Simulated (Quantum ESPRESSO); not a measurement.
A user runs Quantum ESPRESSO on SrMg₆Zr (Amm2, 8 atoms in the cell) and asks whether the run is sound. The aim is a self-consistent single point with DFT, PBEsol, plane waves, SSSP 1.1.2 efficiency (PBE) pseudopotentials.

Cell that was meant: a = 5.2755 Å, b = 6.5972 Å, c = 6.5972 Å, α = 63.59°, β = 90.00°, γ = 90.00°.

Part of the input:

```fortran
   ibrav = 0
   nat = 8
   ntyp = 3
   ecutwfc = 20
   ecutrho = 160
   occupations = 'smearing'
   smearing = 'fermi-dirac'
   degauss = 0.0099958
```

The program printed (abridged):

```
     file Mg.pbe-n-kjpaw_psl.0.3.0.UPF: wavefunction(s)  3S renormalized

     Message from routine setup:
   [... lines left out ...]
        k(    2) = (   0.0000000  -0.2529420   0.1568099), wk =   0.2222222
        k(    3) = (   0.0000000   0.0000000   0.3136199), wk =   0.1111111
   [... 9 lines left out ...]

     Dense  grid:    47337 G-vectors     FFT dimensions: (  45,  54,  54)

     Smooth grid:    16757 G-vectors     FFT dimensions: (  30,  36,  36)

     Initial potential from superposition of free atoms

     starting charge      33.9587, renormalised to      34.0000

     negative rho (up, down):  1.271E-01 0.000E+00
     Self-consistent Calculation

     iteration #  1     ecut=    20.00 Ry     beta= 0.70

     negative rho (up, down):  1.265E-01 0.000E+00

     total energy              =    -364.98579452 Ry
     estimated scf accuracy    <       0.59234763 Ry

     iteration #  2     ecut=    20.00 Ry     beta= 0.70

     negative rho (up, down):  1.268E-01 0.000E+00

     total energy              =    -365.06170090 Ry
     estimated scf accuracy    <       4.34397792 Ry

     iteration #  3     ecut=    20.00 Ry     beta= 0.70

     negative rho (up, down):  1.274E-01 0.000E+00

     total energy              =    -365.36722896 Ry
     estimated scf accuracy    <       0.31539322 Ry

   [... 12 blocks of this kind left out ...]

     iteration # 16     ecut=    20.00 Ry     beta= 0.70

     negative rho (up, down):  1.290E-01 0.000E+00

     total energy              =    -365.38987820 Ry
     estimated scf accuracy    <          2.1E-11 Ry

     iteration # 17     ecut=    20.00 Ry     beta= 0.70

     negative rho (up, down):  1.290E-01 0.000E+00
     End of self-consistent calculation

     the Fermi energy is     5.2292 ev

!    total energy              =    -365.38987820 Ry
     estimated scf accuracy    <          7.6E-12 Ry
     smearing contrib. (-TS)   =      -0.02727054 Ry
     internal energy E=F+TS    =    -365.36260766 Ry

     convergence has been achieved in  17 iterations

     negative rho (up, down):  1.290E-01 0.000E+00

     Forces acting on atoms (cartesian axes, Ry/au):

     atom    1 type  1   force =     0.00000000    0.00000000    0.00177608
     atom    2 type  2   force =     0.00000000    0.00052049    0.00321774
     atom    3 type  2   force =     0.00000000   -0.00052049    0.00321774
     atom    4 type  2   force =     0.00000000    0.00000000    0.00398655
   [... lines left out ...]
     Total force =     0.009516     Total SCF correction =     0.000002
   [... lines left out ...]

     negative rho (up, down):  1.290E-01 0.000E+00
          total   stress  (Ry/bohr**3)                   (kbar)     P=      -17.39
  -0.00008404   0.00000000   0.00000000          -12.36        0.00        0.00
   0.00000000  -0.00011629   0.00000000            0.00      -17.11        0.00
   0.00000000   0.00000000  -0.00015437            0.00        0.00      -22.71

   JOB DONE.
```

Problem. Is this run sound? If not, what is wrong?

Solution. The run is not sound. The plane-wave cutoff is too low: `ecutwfc = 20` was meant in Ha but is read in Ry, and `ecutrho` is too low with it. The input alone can't tell this slip of units from a cutoff simply set too low. A bare number is read in the key's own unit, and eV, Ry (13.6 eV) and Ha (27.2 eV) lie far apart, so the setting ends up far from the one that was meant. To fix it, convert the value to the unit that the key expects. The run converged in 17 iterations without an error; against the sound input the free energy goes up by 13.6 meV/atom, the pressure goes from -1.07 to -1.74 GPa and the largest force stays at 0.112 eV/Å. The full log also holds: “c_bands:  1 eigenvalues not converged”.

The sound input it was made from differs as follows (other fixes are possible):
```diff
-   ecutwfc = 20
-   ecutrho = 160
+   ecutwfc = 40
+   ecutrho = 320
```

With that input, the run converged in 18 iterations: free energy E − TS -4971.4913 eV; Fermi level (on the code's own zero) 5.23 eV; pressure -1.07 GPa; largest force (vector length) 0.112 eV/Å (DFT, PBEsol, plane waves, SSSP 1.1.2 efficiency (PBE) pseudopotentials).

On the sound input: the starting cell comes from a database of computed structures (which also holds hypothetical and non-ambient phases and stackings), without a prior relaxation at this level.
